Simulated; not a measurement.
A periodic model of amorphous Si34 on silicon (001): Atoms 1 to 32 are the crystal's; the lateral cell is the crystal's, and c was relaxed. No test for moments was run.

```
Si
1.0
    7.73575     0.00000     0.00000
    0.00000     7.73575     0.00000
    0.00000     0.00000    23.42183
Si
66
Direct
  0.96126   0.99261   0.01248
  0.99743   0.47751   0.00999
  0.45678   0.00172   0.00148
  0.47972   0.50234   0.00403
  0.98123   0.23756   0.07019
  0.98572   0.73487   0.06634
  0.47083   0.24882   0.06136
  0.48153   0.75223   0.06262
  0.23566   0.24066   0.12467
  0.23761   0.74333   0.12409
  0.72202   0.24485   0.12147
  0.73193   0.74302   0.12284
  0.24311   0.99362   0.18263
  0.23930   0.48994   0.18176
  0.73767   0.99676   0.18027
  0.72802   0.49021   0.18074
  0.98997   0.99887   0.23866
  0.98491   0.48685   0.23669
  0.49364   0.99318   0.24040
  0.48665   0.48605   0.24180
  0.99317   0.24567   0.30004
  0.99389   0.73969   0.29133
  0.49501   0.23677   0.30227
  0.49677   0.74148   0.29601
  0.24316   0.23999   0.36046
  0.24127   0.73772   0.34951
  0.74834   0.23978   0.36136
  0.75307   0.73810   0.35071
  0.23493   0.97511   0.41260
  0.25490   0.50267   0.41362
  0.76048   0.97510   0.41393
  0.75229   0.50239   0.41465
  0.75772   0.89221   0.65640
  0.57640   0.86491   0.74599
  0.27994   0.78448   0.73759
  0.99518   0.85029   0.58288
  0.49573   0.06873   0.54245
  0.58234   0.35699   0.82124
  0.09039   0.99245   0.78482
  0.78281   0.74080   0.90776
  0.15940   0.51102   0.77062
  0.00655   0.56960   0.46630
  0.67278   0.66492   0.81634
  0.18936   0.00235   0.94777
  0.28873   0.38616   0.85304
  0.71728   0.00514   0.95010
  0.97221   0.71798   0.80681
  0.09312   0.16179   0.86856
  0.50522   0.59602   0.46582
  0.74654   0.47912   0.95525
  0.79777   0.40647   0.59470
  0.50084   0.82443   0.60348
  0.09701   0.75352   0.90039
  0.49725   0.91177   0.45722
  0.55101   0.17867   0.73665
  0.32150   0.32748   0.58057
  0.05941   0.24568   0.72397
  0.00109   0.87947   0.47305
  0.06111   0.52308   0.56520
  0.79056   0.21803   0.67551
  0.78817   0.11355   0.56969
  0.53559   0.53893   0.56556
  0.23120   0.51399   0.94358
  0.23887   0.89832   0.64533
  0.78787   0.24529   0.88996
  0.30670   0.18715   0.67068
```

The numbers are results of PBE, scalar-relativistic without spin-orbit coupling (plane waves to 420 eV, PAW), not measurements.

The film was packed at random, melted and quenched on the CHGNet potential while the crystal's atoms were held, annealed with the faces free, and all was then relaxed with DFT. The hot cell started wider than the set density and was brought back towards it in steps. It is the lowest in DFT energy of 4 quenches. It is a model cell: composition and starting density were chosen by hand. No dispersion term was used.

Neighbours within Si-Si 2.72 Å count as bonded.

Which bonds join crystal and film, and how many per nm² of interface (two interfaces a cell)?

Si-Si: 16 (13.4 per nm²).

Give the coordination and bond lengths of the film's atoms.


The mean coordination of Si is 4.12 (30 with 4, 4 with 5) and the mean Si-Si bond is 2.413 Å (spread 0.081 Å). The bond angle at Si is mean 107.3°, spread 17.1°.
